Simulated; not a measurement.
# Rutile NiF₂

Calculation: BLYP (PAW).

Settings: plane-wave cutoff 520 eV, 8×8×12 k mesh (along the axes of the cell as run), Fermi–Dirac smearing 0.01 eV, spin-polarised with parallel moments, scalar-relativistic PAW data made under PBE.

Cell: relaxed at this level.

- equilibrium volume per atom: 11.89 Å³/atom
- bulk modulus B0: 98.9 GPa
- band gap: 0.84 eV (direct)
- lattice constant a: 4.758 Å
- c axis length: 3.151 Å
- pressure derivative B′ of the bulk modulus: 5.3

Note: the magnetic order was assumed, not searched for or taken from measurement; the volume lies 7 % above that of the published cell; without U or exact exchange, gaps and moments of open d shells tend to come out too small; the bulk modulus comes from volumes at which shape and atoms were relaxed.

The computed numbers hold no vibrational or temperature effects.
